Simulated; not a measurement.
WS2, stacking variants

Start from WS2 in the 2H-MoS2 type structure (space group P6_3/mmc, No. 194).

```
WS2
1.0
    3.15408     0.00000     0.00000
   -1.57704     2.73152     0.00000
    0.00000     0.00000    12.13731
W S
2 4
Direct
  0.33333   0.66667   0.25000
  0.66667   0.33333   0.75000
  0.33333   0.66667   0.62026
  0.66667   0.33333   0.12026
  0.66667   0.33333   0.37974
  0.33333   0.66667   0.87974
```

Each stacking is fully relaxed; shifts [u, v] are in units of the layer's in-plane vectors (at 120° in hexagonal layers), while a₁, a₂ are such vectors taken at 60°.

Method: PBE-D3(BJ) (PAW, no spin-orbit coupling).

Notes on the quantities. energy relative to the base: σ→0.

```tsv
variant	energy relative to the base	gap between layers	volume per atom	layer repeat distance	band gap
base	0 meV/atom	–	17.43 Å³	–	0.88 eV
two layers a cell, second turned by 180° and shifted by 2(a₁+a₂)/3, start P6_3/mmc	+8 meV/atom	2.97 Å	17.62 Å³	6.11 Å	0.96 eV
one layer a cell, next layer shifted by (a₁+a₂)/3, start R3m	0 meV/atom	2.90 Å	17.39 Å³	6.04 Å	0.91 eV
one layer a cell, next layer shifted by [0, 0], start P-6m2	+33 meV/atom	3.50 Å	19.12 Å³	6.65 Å	1.28 eV
two layers a cell, second turned by 180° and shifted by [0, 0], start P6_3/mmc	0 meV/atom	2.92 Å	17.43 Å³	6.07 Å	0.88 eV
two layers a cell, second turned by 180° and shifted by (a₁+a₂)/3, start P6_3/mmc	+31 meV/atom	3.47 Å	19.03 Å³	6.62 Å	1.26 eV
two layers a cell, second shifted by (a₁+a₂)/3, start P-6m2	+1 meV/atom	2.90 Å	17.40 Å³	6.04 Å	0.90 eV
```

With W present, leaving out spin-orbit coupling can shift gaps and masses markedly. No symmetry-breaking start was tried, so stability is untested.
